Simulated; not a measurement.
**A computed series for ScAl3: response to strain**

The parent structure is ScAl$_{3}$ in the Cu3Au type structure (space group Pm-3m, No. 221; a = 4.0327 Å; relaxed with 0.1 eV smearing). Axes: x, y, z lie along the cube axes.

Strains are applied to the cell and any free atomic positions relax.

Calculations: DFT with LDA, PAW potentials and a 420 eV plane-wave cutoff, no spin-orbit coupling.

Candidates:
(a) tensor shear ε_xy = +0.33 %
(b) tensor shear ε_xy = +1.00 %
(c) tensor shear ε_xy = +1.33 %
(d) tensor shear ε_xy = +1.67 %
(e) tensor shear ε_xy = +2.00 %

Notes on the quantities. energy relative to the base: free energy F.

### Question
Order them by energy relative to the base, highest first.

### Answer
(e) tensor shear ε_xy = +2.00 % (+6.6 meV/atom), (d) tensor shear ε_xy = +1.67 % (+4.6 meV/atom), (c) tensor shear ε_xy = +1.33 % (+2.9 meV/atom), (b) tensor shear ε_xy = +1.00 % (+1.6 meV/atom), (a) tensor shear ε_xy = +0.33 % (+0.2 meV/atom)

No phonon test of stability was made. The final runs are not spin-polarised.
